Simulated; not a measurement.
Rutile VO2 (high-temperature phase), treated with r²SCAN (plane waves, PAW).

Numerical settings: plane-wave cutoff 560 eV, 12×12×20 k mesh (along the axes of the cell as run), Fermi–Dirac smearing 0.05 eV, spin-polarised with parallel moments, scalar-relativistic PAW data made under PBE.

Cell (relaxed at this level):

```xyz
6
Lattice="4.5402 0.0000 0.0000 0.0000 4.5402 0.0000 0.0000 0.0000 2.8302" Properties=species:S:1:pos:R:3 pbc="T T T"
V      0.0000     0.0000     0.0000
V      2.2701     2.2701     1.4151
O      1.3634     1.3634     0.0000
O      3.6335     0.9067     1.4151
O      0.9067     3.6335     1.4151
O      3.1768     3.1768     0.0000
```
Starting moments (μB, in the order of the record's atoms V V O O O O): 2.0 2.0 0.0 0.0 0.0 0.0.

Question: Estimate the bulk modulus and pressure derivative B′ of the bulk modulus that the calculation returns.

Answer: 
- bulk modulus = 242 GPa
- pressure derivative B′ of the bulk modulus = 6.2

Note: the magnetic order was assumed, not searched for or taken from measurement; symmetry holds this phase in the static calculation, where it need not be a minimum; the relaxation could not lower the start's symmetry, so the cell can be a saddle point above a distorted one; the bulk modulus comes from volumes at which shape and atoms were relaxed; functionals without U or exact exchange can leave correlated insulators metallic, so the missing gap need not be real.

Static lattice: no zero-point or thermal effects.

It cost about 80 core-minutes (a rough figure) of CPU time.
